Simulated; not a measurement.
Start from ZnGeAs2 in the chalcopyrite structure (space group I-42d, No. 122).

```
CELL_PARAMETERS angstrom
     -2.82745     2.82745     5.59366
      2.82745    -2.82745     5.59366
      2.82745     2.82745    -5.59366
ATOMIC_POSITIONS crystal
  As 0.37500 0.37369 0.49869
  As 0.62631 0.12500 0.00131
  As 0.87500 0.87631 0.50131
  As 0.12369 0.62500 0.99869
  Ge 0.50000 0.50000 0.00000
  Ge 0.25000 0.75000 0.50000
  Zn 0.00000 0.00000 0.00000
  Zn 0.75000 0.25000 0.50000
```

Cartesian axes are those of the cell as printed.

Method: PBEsol/PAW, no spin-orbit coupling.

Perturbation: the cell is compressed by 0.75 % along z with no lateral relaxation; the atoms keep their fractional coordinates, where the forces on them stay below 0.003 eV/Å.

Q: Predict the stress tensor and what it implies for the stiffness.

A: Stress of the strained cell less that of the base (GPa, compression positive):
```
   0.38    0.00    0.00
   0.00    0.38    0.00
   0.00    0.00    0.79
```

Then −Δσ_ii/ε with ε = -0.0075 gives the elastic constants at these fixed fractional coordinates: C33 ≈ 105 GPa, C13 ≈ 51 GPa and C23 ≈ 51 GPa.

Stability against distortions was not tested.
